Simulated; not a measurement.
Results of RPBE (PAW) for 1T (CdI2-type) PtTe2.

Run with plane-wave cutoff 520 eV, 18×18×12 k mesh (along the axes of the cell as run), Fermi–Dirac smearing 0.05 eV, scalar-relativistic PAW data made under PBE.

The cell is scaled about its equilibrium volume:

Shape and atoms are relaxed at each volume.

| V (Å³/atom) | P (GPa) | direct gap at Γ (eV) | smallest gap on the k mesh (eV) | c (Å) |
|---|---|---|---|---|
| 39.666 | 0.05 | 2.279 | 0.711 | 8.355 |
| 40.493 | 0.03 | 2.280 | 0.721 | 8.526 |
| 41.319 | 0.00 | 2.281 | 0.731 | 8.696 |
| 42.145 | -0.01 | 2.281 | 0.739 | 8.869 |
| 42.972 | -0.02 | 2.281 | 0.746 | 9.042 |

The fundamental gap (0.73 eV at the equilibrium volume, on the SCF mesh) lies elsewhere than Γ–Γ.

Note: RPBE has no dispersion term, and here the layers have drifted apart: the relaxation began at 24.47 Å³/atom and ended at 41.32 Å³/atom, where the energy curve is very flat. The gaps are therefore those of nearly isolated layers; bulk PtTe2 at its real layer spacing is a semimetal.

Spin–orbit coupling is not included; with these elements it can move the gap by several tenths of an eV or more.
